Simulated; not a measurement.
**A computed series for MgS: response to strain**

Base system: MgS in the rock salt structure (space group Fm-3m, No. 225; a = 5.230 Å). Axes: x, y, z lie along the cube axes.

Strains are applied to the cell and any free atomic positions relax; under biaxial strain the out-of-plane vector relaxes too.

All numbers come from PBE, PAW, 420 eV (without spin-orbit coupling), earlier PAW set.

Notes on the quantities. energy relative to the base: free energy F.

```tsv
change	band gap	volume per atom	energy relative to the base
base	2.76 eV	17.88 Å³	0 meV/atom
biaxial strain −4.72 %, plane normal [001], relaxed out of plane	2.63 eV	16.74 Å³	+47 meV/atom
biaxial strain −4.53 %, plane normal [001], relaxed out of plane	2.63 eV	16.78 Å³	+43 meV/atom
biaxial strain +3.66 %, plane normal [001], relaxed out of plane	2.43 eV	18.82 Å³	+20 meV/atom
isotropic strain −4.33 %	[?]	15.65 Å³	+80 meV/atom
isotropic strain +2.22 %	2.61 eV	19.10 Å³	[?]
uniaxial strain ε_yy = −1.25 %	2.72 eV	17.65 Å³	+1.3 meV/atom
uniaxial strain ε_zz = +1.04 %	2.69 eV	18.06 Å³	+0.8 meV/atom
tensor shear ε_xy = +2.92 %	2.36 eV	17.86 Å³	+10 meV/atom
tensor shear ε_xz = +0.49 %	2.71 eV	17.88 Å³	+0.3 meV/atom
```

Task: What belongs in the blanks?

Result: 
- isotropic strain −4.33 %, band gap: 3.03 eV
- isotropic strain +2.22 %, energy relative to the base: +17 meV/atom

No phonon test of stability was made.
